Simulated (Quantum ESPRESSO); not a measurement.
# A short convergence ladder for Ba (Im-3m, 1 atom in the cell)

```
CELL_PARAMETERS angstrom
      2.49745     2.49745     2.49745
     -2.49745     2.49745     2.49745
     -2.49745    -2.49745     2.49745
ATOMIC_POSITIONS crystal
  Ba 0.00000 0.00000 0.00000
```

Base method: PBE, PSlibrary ultrasoft (PBE) pseudopotentials (plane waves; Quantum ESPRESSO).

Base settings: ecutwfc = 45 Ry; ecutrho = 270 Ry; occupations = smearing; smearing = gaussian; degauss = 0.0073499 Ry; potentials = {Ba: Ba.pbe-spn-rrkjus_psl.1.0.0.UPF}; K_POINTS = automatic 9 9 9 0 0 0; conv_thr = 1e-11 Ry; mixing_beta = 0.7.

Core times come from one kind of shared machine, to one figure; runs under 30 s give none.

**The size of a vacancy's supercell**

On Ba (Im-3m, 2 atoms in the cell), and larger cells.

Steps: 2 x 1 x 1 supercell, one Ba atom taken out, nothing relaxed; 2 x 2 x 1 supercell, one Ba atom taken out, nothing relaxed; and so on, with the mesh thinned in proportion.

Only quantities that move along the ladder and can be compared are tabulated.

```tsv
atoms	unrelaxed vacancy energy (eV)	core time / last (rough)
2	0.717	0.5
4	1.026	0.9
8	1.180	1
```

Smallest size that holds the unrelaxed vacancy energy within 0.1 eV: not settled: the last two steps still differ by 0.15 eV, over half the tolerance, so the ladder does not show it.

On the base run: the starting cell has typed, rounded lattice constants, without a prior relaxation at this level. Its lattice was rescaled by up to half a per cent.

Left out of this page: 1 run of the series outside the window shown, repeating another row's setting, or not comparable.
